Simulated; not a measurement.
Cell and atoms of amorphous IGZO (In6Ga6Zn14O32): The frame is taken from the quench, at a set temperature of 300 K (mean kinetic temperature of the stretch 301 K), run with the CHGNet potential and a short-range wall. O atoms were pushed apart under 1.9 Å during the dynamics, to hinder bonds among them. The volume is set by the preparation, not predicted. It is a model cell: composition and starting density were chosen by hand, and all elements were melted together. The stretch lasted under a few ps.

```xyz
58
Lattice="8.9892 0.0000 0.0000 0.0000 8.9892 0.0000 0.0000 0.0000 8.9892" Properties=species:S:1:pos:R:3 pbc="T T T"
In     4.3430     3.9145     2.1096
In     0.2407     3.8418     7.5608
In     7.7051     6.9800     5.5816
In     7.7857     1.8891     2.0217
In     6.4794     3.6964     8.4682
In     6.6959     0.5154     7.7285
Ga     5.0158     6.7768     7.9059
Ga     0.1371     7.9040     2.2497
Ga     4.3572     0.8978     0.5907
Ga     5.7364     7.6894     2.0118
Ga     8.3668     6.5915     8.6774
Ga     4.4515     8.0115     5.3877
Zn     7.4065     4.8875     2.4659
Zn     1.1403     4.8164     2.3309
Zn     3.4659     1.7132     7.0070
Zn     1.0410     0.1483     5.0112
Zn     2.3860     7.6166     0.3090
Zn     3.0748     6.8167     3.3879
Zn     2.4102     3.3067     4.9189
Zn     0.6423     0.6466     8.1060
Zn     1.9337     1.9766     1.4876
Zn     1.8920     6.1198     6.0101
Zn     7.5814     3.4327     4.7040
Zn     5.0595     5.2138     4.5777
Zn     5.1742     1.5800     3.7517
Zn     3.1122     4.7560     8.3825
O      6.3147     3.5289     1.6032
O      2.2982     3.5847     7.1041
O      6.8158     7.3610     8.0398
O      4.5511     3.3992     4.1621
O      2.5234     0.8177     8.7991
O      5.0745     5.1138     8.7151
O      2.4321     3.8735     1.1330
O      5.0631     0.4370     6.3718
O      8.8383     3.6307     3.0093
O      2.2674     1.5011     5.4734
O      3.1025     6.5777     7.5879
O      4.8219     6.0657     2.6527
O      4.9208     2.2767     8.3124
O      2.7111     7.6525     5.0295
O      3.9742     1.8071     2.2106
O      5.3873     6.5857     6.0141
O      8.4285     4.7969     0.3593
O      7.1704     1.7642     4.0267
O      0.0207     7.7713     4.1192
O      8.4308     2.0885     8.7822
O      7.5260     6.9339     1.7165
O      4.3615     7.9445     0.5697
O      0.1981     6.0389     6.9638
O      5.1509     8.4757     3.6055
O      7.0912     5.3472     4.3789
O      6.3048     0.5209     1.0226
O      7.4982     3.6836     6.6486
O      2.1949     5.1135     4.2431
O      0.7315     0.8545     2.3672
O      0.4821     7.9957     0.2286
O      1.6875     6.8099     2.0217
O      8.4253     0.0342     6.5575
```

Level of theory: PBE, scalar-relativistic without spin-orbit coupling (plane waves to 420 eV, PAW). Sampling: the zone centre alone; Fermi-Dirac width 0.02 eV; no spin polarisation.

Problem. What static pressure (without the ions' kinetic part) does the frame have on this sampling and cutoff?

Solution. 2.83 GPa

Problem. Which atoms bear the largest forces, and how large is the r.m.s. force component?

Solution. In2 (2.45 eV/Å along [0.91, -0.10, 0.41]), Ga12 (2.39 eV/Å along [0.14, 0.80, -0.58]), O41 (1.82 eV/Å along [-0.57, -0.49, -0.66]), Zn13 (1.71 eV/Å along [0.06, 0.93, -0.37]), O53 (1.67 eV/Å along [-0.85, -0.22, -0.48]), Zn25 (1.60 eV/Å along [0.63, -0.69, 0.36]), O55 (1.54 eV/Å along [-0.78, -0.61, 0.14]), O30 (1.52 eV/Å along [-0.42, 0.50, 0.75]). The r.m.s. component is 0.60 eV/Å.
